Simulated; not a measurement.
# A computed series for ZnSiP2: response to strain

Consider ZnSiP$_{2}$ in the chalcopyrite structure (space group I-42d, No. 122; a = 5.4185 Å, c = 10.5397 Å). Axes: x, y, z lie along a, b, c of the conventional cell.

Strains are applied to the cell and any free atomic positions relax; under biaxial strain the out-of-plane vector relaxes too.

Level of theory: plane-wave PAW DFT at the PBE level (unnamed code 420 eV), without spin-orbit coupling.

Notes on the quantities. energy relative to the base: free energy F.

| biaxial strain, plane normal [001], relaxed out of plane (%) | energy relative to the base (meV/atom) |
|---|---|
| 0 | 0.0 |
| 0.75 | 0.9 |
| 1.5 | 3.5 |
| 2.25 | ? |
| 3 | 13.6 |

Fit ΔE = Aε² + Bε³ (ε in %) to the rows shown and predict the withheld row.

Least squares on the printed values gives A = 1.60 and B = -0.031 meV/atom (largest residual 0.0 meV/atom); this predicts 7.8 meV/atom, and the run gives 7.8 meV/atom, in agreement.

No phonon test of stability was made.
